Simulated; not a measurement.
Starting structure for H2O on phosphorene, one in a 3x2 cell, started at the site 'bridge P-P (span 2.2 Å)'.

```xyz
27
Lattice="9.9072 0.0000 0.0000 0.0000 9.2602 0.0000 0.0000 0.0000 21.5000" Properties=species:S:1:pos:R:3 pbc="T T T"
P      0.0000     0.4118    11.8023
P      0.0000     5.0419    11.8023
P      3.3024     0.4118    11.8023
P      3.3024     5.0419    11.8023
P      6.6048     0.4118    11.8023
P      6.6048     5.0419    11.8023
P      1.6512     1.9033    11.8023
P      1.6512     6.5334    11.8023
P      4.9536     1.9033    11.8023
P      4.9536     6.5334    11.8023
P      8.2560     1.9033    11.8023
P      8.2560     6.5334    11.8023
P      1.6512     2.7268     9.6977
P      1.6512     7.3569     9.6977
P      4.9536     2.7268     9.6977
P      4.9536     7.3569     9.6977
P      8.2560     2.7268     9.6977
P      8.2560     7.3569     9.6977
P      0.0000     4.2183     9.6977
P      0.0000     8.8484     9.6977
P      3.3024     4.2183     9.6977
P      3.3024     8.8484     9.6977
P      6.6048     4.2183     9.6977
P      6.6048     8.8484     9.6977
O      0.8256     1.1575    13.6423
H      1.4256     1.9275    13.7923
H      1.4256     0.3875    13.7923
```

Method: PBE with D3(BJ) dispersion (plane waves to 420 eV, PAW).

Set-up: 27 atoms; mesh 2x2x1; 0.01 eV smearing; dipole correction on; 1 atoms held, the rest relaxed; no symmetry held; no spin, no spin-orbit, no U. Held atoms (counted from 1): 10.

### Question
Which atoms move most when this structure relaxes, how far, and what energy is gained?

### Answer
the energy falls by 1.84 eV. At the end no host atom lies within bonding distance. In D3-corrected PBE this state lies 0.05 eV over the lowest of the starts that converged ('hollow P-P-P'). Moves over a fifth of the largest (Å, atoms counted from 1):

```tsv
atom	Δx	Δy	Δz
O25	0.13	-0.07	1.29
H27	0.18	-0.01	1.06
H26	0.02	-0.04	0.90
```

Path of the relaxation:

| step | E − E_final (eV) | largest force component (eV/Å) |
|---|---|---|
| 1 | 1.840 | 4.532 |
| 3 | 0.348 | 1.087 |
| 4 | 0.164 | 0.444 |
| 6 | 0.028 | 0.162 |
| 9 | 0.004 | 0.194 |
| 12 | 0.001 | 0.018 |
| 13 | 0.000 | 0.042 |
| 15 | 0.000 | 0.009 |
